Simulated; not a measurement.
# A computed series for Hf: response to strain

Start from Hf in the hcp (Mg type) structure (space group P6_3/mmc, No. 194; a = 3.2040 Å, c = 5.0726 Å; relaxed with 0.1 eV smearing). Axes: x lies along a and z along c of the hexagonal cell.

Strains are applied to the cell and any free atomic positions relax; under biaxial strain the out-of-plane vector relaxes too.

Computed with PBE (PAW, scalar-relativistic without spin-orbit coupling).

Notes on the quantities. pressure: mean of the normal stresses, compression positive.

```tsv
change	shortest interatomic distance	pressure	space group
base	3.139 Å	0.0 GPa	P6_3/mmc (No. 194)
biaxial strain −4.54 %, plane normal [001], relaxed out of plane	3.059 Å	6.7 GPa	P6_3/mmc (No. 194)
biaxial strain −3.36 %, plane normal [001], relaxed out of plane	3.096 Å	4.9 GPa	P6_3/mmc (No. 194)
biaxial strain −0.65 %, plane normal [001], relaxed out of plane	3.141 Å	0.9 GPa	P6_3/mmc (No. 194)
biaxial strain +0.70 %, plane normal [001], relaxed out of plane	3.137 Å	-0.9 GPa	P6_3/mmc (No. 194)
biaxial strain +3.34 %, plane normal [001], relaxed out of plane	3.131 Å	-4.0 GPa	P6_3/mmc (No. 194)
isotropic strain −0.90 %	3.111 Å	3.0 GPa	P6_3/mmc (No. 194)
isotropic strain +2.29 %	3.211 Å	…	P6_3/mmc (No. 194)
uniaxial strain ε_xx = −1.40 %	3.127 Å	…	Cmcm (No. 63)
uniaxial strain ε_zz = +2.00 %	3.180 Å	-2.1 GPa	P6_3/mmc (No. 194)
```

Task: Fill in the withheld entries from the trend.

Result: 
- isotropic strain +2.29 %, pressure: -6.4 GPa
- uniaxial strain ε_xx = −1.40 %, pressure: 1.5 GPa

Stability against distortions was not tested. All final runs are without spin polarisation.
